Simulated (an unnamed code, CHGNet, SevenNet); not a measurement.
Lattice parameter a of rock-salt LaN at several levels of theory

No measured value is used here.

```json
[
 {"level (code)": "CHGNet 0.3.0", "value (Å)": "5.296"},
 {"level (code)": "SevenNet-0", "value (Å)": "5.306"},
 {"level (code)": "SevenNet-l3i5", "value (Å)": "5.307"},
 {"level (code)": "LDA (unnamed code)", "value (Å)": "5.216"},
 {"level (code)": "PBE (unnamed code)", "value (Å)": "5.311"},
 {"level (code)": "PBEsol (unnamed code)", "value (Å)": "5.251"},
 {"level (code)": "PBE-D3(BJ) (unnamed code)", "value (Å)": "5.269"},
 {"level (code)": "r²SCAN (unnamed code)", "value (Å)": "5.305"},
 {"level (code)": "r²SCAN+rVV10 (unnamed code)", "value (Å)": "5.289"}
]
```

Cutoffs differ between the levels. The unnamed code's density-functional and Hartree–Fock values are scalar-relativistic unless marked +SOC, with PAW data made under PBE.

Machine-learned potentials (CHGNet 0.3.0, SevenNet-0, SevenNet-l3i5) are trained on DFT data: a solid inside that data is no test of them.

The unnamed code is an electronic-structure program.
